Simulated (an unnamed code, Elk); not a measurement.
An unnamed-code input for a self-consistent single point of Sc2Co (I4/mcm, 6 atoms in the cell) (DFT, PBEsol, plane waves, PAW files made with PBE):

Unnamed-code input:
```yaml
crystal:
  lattice:
    - [-3.15007600, 3.15007600, 2.82160300]
    - [3.15007600, -3.15007600, 2.82160300]
    - [3.15007600, 3.15007600, -2.82160300]
  atoms:
    - { symbol: Sc, position_ang: [2.02606588, -1.12401012, 2.82160300] }
    - { symbol: Sc, position_ang: [1.12401012, 4.27408612, 0.00000000] }
    - { symbol: Sc, position_ang: [1.12401012, 2.02606588, 2.82160300] }
    - { symbol: Sc, position_ang: [2.02606588, 1.12401012, 0.00000000] }
    - { symbol: Co, position_ang: [0.00000000, -0.00000000, 4.23240450] }
    - { symbol: Co, position_ang: [0.00000000, 0.00000000, 1.41080150] }
kpoints:
  mp_grid: { grid: [5, 5, 5] }
hamiltonian:
  xc: pbesol
  pseudopotentials: { paw: { folder: ./paw }, kind: paw }
scf:
  occupations: { method: fermi_dirac, width: 0.05 }
output:
  forces: true
  eigenvalues: true
  stress: true
```

Problem. Translate this input to Elk.

Solution. One input for the self-consistent run (others would do too). It leaves out the forces and the stress, which Elk computes only when asked (`tforce` for forces, task 440 for the stress):

```
tasks
  0

xctype
  22

rgkmax
  7.0

stype
  3

swidth
  0.00183747

scale
  9.96504049

avec
   -0.5973664550    0.5973664550    0.5350762907
    0.5973664550   -0.5973664550    0.5350762907
    0.5973664550    0.5973664550   -0.5350762907

atoms
  2   : nspecies
  'Sc.in'   : spfname
  4   : natoms; atposl, bfcmt below
  0.3215900000  0.8215900000  0.1431800000    0.0 0.0 0.0
  0.6784100000  0.1784100000  0.8568200000    0.0 0.0 0.0
  0.8215900000  0.6784100000  0.5000000000    0.0 0.0 0.0
  0.1784100000  0.3215900000  0.5000000000    0.0 0.0 0.0
  'Co.in'   : spfname
  2   : natoms; atposl, bfcmt below
  0.7500000000  0.7500000000  0.0000000000    0.0 0.0 0.0
  0.2500000000  0.2500000000  0.0000000000    0.0 0.0 0.0

ngridk
  5 5 5
```

Basis settings and potentials, where a program has them, do not carry over. This input uses DFT, PBEsol, all-electron FP-LAPW, Elk's shipped species files, default APW+lo basis.

The starting cell comes from a database of computed structures (which also holds hypothetical and non-ambient phases and stackings), without a prior relaxation at this level. Its lattice was rescaled by a random factor within 2.5 % of one.
